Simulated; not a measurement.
A15 V₃Si (cubic form, which distorts at low temperature)

The numbers are results of PBE-D4 (PAW), not measurements.

Settings: plane-wave cutoff 520 eV, 12×12×12 k mesh, Fermi–Dirac smearing 0.05 eV, no spin polarisation, scalar-relativistic PAW data made under PBE.

Cell: relaxed at this level.

```json
{
 "volume_per_atom": "12.68 Å³/atom",
 "bulk modulus B0": "203 GPa",
 "lattice_constant_a": "4.664 Å",
 "band_gap": "zero (no gap)",
 "pressure derivative B′ of the bulk modulus": "4.0"
}
```

Measured, for comparison: equilibrium volume per atom 13.18 Å³/atom, lattice constant a 4.724 Å (temperature not stated, not corrected to a static lattice; as tabulated in Zeng et al. (2023), arXiv:2309.11055); bulk modulus 171 GPa (300 K, not corrected to a static lattice, our sources range from 171 to 176; as tabulated in Lu and Klein (1997), arXiv:cond-mat/9704251). Computed (rounded) less measured: equilibrium volume per atom -3.8 %, bulk modulus +19 % (+15 % to +19 % over the range), lattice constant a -1.3 %. A static lattice is as a rule a little smaller and stiffer than an uncorrected measurement, which narrows the difference in the lattice constant a and would widen misses of the other sign.

Note: symmetry holds this phase in the static calculation, where it need not be a minimum.

Computed values are for the static lattice.

Computing time: roughly 6 core-minutes.
